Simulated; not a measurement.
# A computed series for Ti3Al: response to strain

Start from Ti3Al (space group P6_3/mmc, No. 194; a = 5.755 Å, c = 4.655 Å). Axes: x lies along a and z along c of the hexagonal cell.

Strains are applied to the cell and any free atomic positions relax; under biaxial strain the out-of-plane vector relaxes too.

Computed with PBE/PAW, without spin-orbit coupling, earlier PAW set.

Notes on the quantities. pressure: mean of the normal stresses, compression positive; energy relative to the base: free energy F.

```csv
variant,pressure,volume per atom,energy relative to the base
base,0.0 GPa,16.69 Å³,0 meV/atom
"biaxial strain −1.70 %, plane normal [001], relaxed out of plane",2.9 GPa,16.28 Å³,+7.6 meV/atom
isotropic strain +1.40 %,…,17.40 Å³,…
uniaxial strain ε_xx = −0.43 %,0.5 GPa,16.62 Å³,+0.2 meV/atom
```

Some entries are withheld; estimate them.


- isotropic strain +1.40 %, pressure: -4.4 GPa
- isotropic strain +1.40 %, energy relative to the base: +10 meV/atom

No phonon test of stability was made. The final runs are not spin-polarised.
